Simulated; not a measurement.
The reference is CrI₃ in the BiI3 type structure (space group R-3, No. 148; ferromagnetic; layered, stacked along the Cartesian z axis).

```
CrI3
1.0
    3.32787     1.92135     6.20760
   -3.32787     1.92135     6.20760
    0.00000    -3.84269     6.20760
Cr I
2 6
Direct
  0.33419   0.33419   0.33419
  0.66581   0.66581   0.66581
  0.07985   0.73946   0.42749
  0.42749   0.07985   0.73946
  0.73946   0.42749   0.07985
  0.92015   0.26054   0.57251
  0.57251   0.92015   0.26054
  0.26054   0.57251   0.92015
```

Level of theory: PBEsol-D3(BJ), no SOC.

For the base:

| Property | Value |
|---|---|
| Lattice parameter a | 6.656 Å |

Modification: every Cr is replaced by W; the structure is relaxed again in the same space group, without spin polarisation (nonmagnetic).

Tabulated Pauling electronegativity and covalent radius: Cr 1.66, 1.39 Å; W 2.36, 1.62 Å.

Task: Predict the new lattice parameter a.

Result: The lattice parameter a shrinks by 0.304 Å to 6.352 Å.

The change compares ferromagnetic CrI3 with nonmagnetic WI3, so it includes the loss of the moments as well as the change of element. A magnetic state of WI3, which could have a different a, was not ruled out. No phonon test of stability was made. As relaxed here, WI3 is a hypothetical phase, not in the database extracts checked. Spin-polarised in the final run: base; the other runs are not. The D3 term's C6 switches between coordination references near this geometry, which can add small steps to energies.
